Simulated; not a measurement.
Start from Ru in the hcp (Mg type) structure (space group P6_3/mmc, No. 194; a = 2.705 Å, c = 4.260 Å).

Structures relaxed with r2SCAN (PAW; 500 eV plane waves; spin-orbit coupling left out).

Base:

Simulated powder pattern, Cu Kα1, λ = 1.54056 Å (kinematic, ideal powder, no thermal factors, no anomalous dispersion; the 10 strongest lines at most, above 2 %, up to 2θ = 90°):

| 2θ (°) | I/Imax (%) | hkl |
|---|---|---|
| 38.40 | 25 | (100) |
| 42.40 | 25 | (002) |
| 44.09 | 100 | (101) |
| 58.52 | 14 | (102) |
| 69.45 | 16 | (110) |
| 78.74 | 17 | (103) |
| 82.25 | 2.6 | (200) |
| 84.86 | 19 | (112) |
| 86.02 | 14 | (201) |

Perturbation: every lattice vector is stretched by 5.49 %; the atoms relax in the strained cell.

Q: Where do the lines fall after the change?

A: 
Simulated powder pattern, Cu Kα1, λ = 1.54056 Å (kinematic, ideal powder, no thermal factors, no anomalous dispersion; the 10 strongest lines at most, above 2 %, up to 2θ = 90°):

| 2θ (°) | I/Imax (%) | hkl |
|---|---|---|
| 36.33 | 25 | (100) |
| 40.10 | 25 | (002) |
| 41.68 | 100 | (101) |
| 55.21 | 14 | (102) |
| 65.36 | 17 | (110) |
| 73.93 | 17 | (103) |
| 77.15 | 2.6 | (200) |
| 79.52 | 19 | (112) |
| 80.58 | 14 | (201) |
| 86.57 | 2.6 | (004) |

The indices refer to the base's conventional cell; one index is shown for lines that coincide.

No phonon test of stability was made. The final runs are not spin-polarised.
